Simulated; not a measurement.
Input and output of a self-consistent single point for MoS₂ (P6_3/mmc, 6 atoms in the cell) (unnamed code).

Method of the run: HSE06, default PAW files made with PBE (plane waves; the unnamed code).

```
CELL_PARAMETERS angstrom
      3.19626     0.00000     0.00000
     -1.59813     2.76804     0.00000
      0.00000     0.00000    13.22320
ATOMIC_POSITIONS crystal
  Mo 0.00000 0.00000 0.25000
  Mo 0.00000 0.00000 0.75000
  S  0.33333 0.66667 0.36774
  S  0.66667 0.33333 0.63226
  S  0.66667 0.33333 0.86774
  S  0.33333 0.66667 0.13226
```

Reference input (self-consistent single point, DFT, HSE06, plane waves, default PAW files made with PBE): basis.ecutwfc = 420 eV; kpoints.mp_grid.grid = 6 6 1; hamiltonian.xc = hse06; hamiltonian.pseudopotentials = {kind: paw} (the program's default PAW files); scf.occupations.method = fixed. This run's input differs from it in these lines:

Unnamed-code input:
```diff
@@ -13,3 +13,3 @@
 basis:
-  ecutwfc: 420.0 eV
+  ecutwfc: 250.0 eV
 kpoints:
```

Log, with long lists cut:

```
   [... inner SCF lines left out ...]
SCF 1 stopped early in 6 iterations: F = -13524.130539 eV  dr2 = 9.17e-6
Functional: x = pbe(κ = 0.804, μ = 0.2195149727645171) + 0.25 (exact − pbe) at short range (hse, ω = 0.20786987370883472 Å⁻¹), c = pbe(β = 0.06672455060314922); HSE06 as pw.x's `hse` composes it (authors' and Libxc's form: `xc: wpbeh`)
Exchange kernel: α = 0.2500, screened, ω = 0.2079 Å⁻¹, Wigner–Seitz truncation, v(0) = 1030.4360 eV·Å³, q-mesh 6×6×1, nearest image of the exchange supercell L = 13.22 Å, pair-density grid 15×15×54, without the augmentation charges, whose exchange [...]
SCF 2 stopped early in 7 iterations: F = -13530.091204 eV  dr2 = 2.73e-6
hybrid outer 1: dexx = +2.075e-2 eV, tail = 4.14e-5 eV
Exchange kernel: α = 0.2500, screened, ω = 0.2079 Å⁻¹, Wigner–Seitz truncation, v(0) = 1030.4360 eV·Å³, q-mesh 6×6×1, nearest image of the exchange supercell L = 13.22 Å, pair-density grid 15×15×54, without the augmentation charges, whose exchange [...]
SCF 3 converged in 7 iterations: F = -13530.090947 eV  dr2 = 1.91e-9
hybrid outer 2: dexx = +4.424e-6 eV, tail = 2.58e-8 eV, Δε = 2.78e-3 eV (about 6.40e-5 eV left of the loop's levels), ΔF = 3.90e-3 eV/Å (tail 4.96e-4)
hybrid SCF converged: 2 outer / 14 inner (+6 warm-up), last move |dexx| = 4.42e-6 eV, tail = 2.58e-8 eV
Stability not checked (fock_operator)
Free energy (F): -13530.090947 eV
Frozen-core exchange: fock
Internal energy: -13530.090947 eV  (E = F + TS)
E sigma→0 (E₀):  -13530.090947 eV
Fermi energy:    9.008463 eV
--- Forces (eV/Å), atoms counted from 1 ---
  atom   1  Mo     0.00000000     0.00000000     0.00000000
  atom   2  Mo    -0.00000000    -0.00000000     0.00000000
  atom   3  S     -0.00000000    -0.00000000    -0.44148141
  atom   4  S     -0.00000000     0.00000000     0.44148141
  atom   5  S     -0.00000000     0.00000000    -0.44148141
  atom   6  S     -0.00000000    -0.00000000     0.44148141
--- Stress (GPa, compression-positive) ---
       -4.859413      -0.000000       0.000000
        0.000000      -4.859413       0.000000
        0.000000       0.000000      -3.153872
  P = ⅓ Tr σ = -4.2909 GPa (-42.909 kbar)
  The stress holds the Pulay correction. Without it, at fixed plane waves, as pw.x and ABINIT print it: P = -17.2380 GPa
```

The run converged, with 20 iterations in all over 3 SCF loops. Against the reference run the free energy goes up by 249 meV/atom, the pressure goes from -4.53 to -4.29 GPa, the largest force goes from 0.513 to 0.441 eV/Å and the gap on the mesh goes from 1.576 to 1.532 eV.

The starting cell comes from a database of computed structures (which also holds hypothetical and non-ambient phases and stackings), without a prior relaxation at this level. Its layers are stacked with Mo directly above Mo (2Ha, as in NbS₂), unlike natural 2H molybdenite, which has the same space group but Mo above S. Its lattice was rescaled by a random factor within 2.5 % of one. The unnamed code's pressure includes its estimate of the finite-basis (Pulay) stress. Without the estimate this run gives -17.24 GPa. The cutoff lies below the one recommended for these files.
